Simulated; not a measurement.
# Thickness series in Zn

The reference is Zn in the hcp (Mg type) structure (space group P6_3/mmc, No. 194).

```
Zn
1.0
    2.62263     0.00000     0.00000
   -1.31132     2.27126     0.00000
    0.00000     0.00000     5.18869
Zn
2
Cartesian
  0.00000   1.51418   3.89151
  1.31132   0.75709   1.29717
```

Cartesian axes are those of the cell as printed.

Free-standing slabs normal to the z axis with 15 Å of vacuum; in-plane cell held at bulk.

Computed with PBE (PAW; 420 eV plane waves; spin-orbit coupling left out).

Notes on the quantities. excess energy per area of both faces: slab less bulk energy over the cell's area: twice a surface energy (uncertain by up to 0.2 J/m²); layer's space group: with vacuum.

| case | excess energy per area of both faces | layer's space group | thickness between the outermost nuclei |
|---|---|---|---|
| 1 layer | 0.86 J/m² | P6/mmm (No. 191) | – |
| 2 layers | 0.69 J/m² | P-3m1 (No. 164) | 2.56 Å |
| 3 layers | 0.6 J/m² | P-6m2 (No. 187) | 5.11 Å |
| 4 layers | 0.6 J/m² | P-3m1 (No. 164) | 7.43 Å |
| 5 layers | 0.7 J/m² | P-6m2 (No. 187) | 10.09 Å |
| 6 layers | 0.6 J/m² | P-3m1 (No. 164) | 12.83 Å |
| 7 layers | 0.6 J/m² | P-6m2 (No. 187) | 15.37 Å |

Slab and bulk use different k-meshes, which limits the precision of the excess energy. Each relaxation kept the symmetry of its starting cell; stability was not tested.
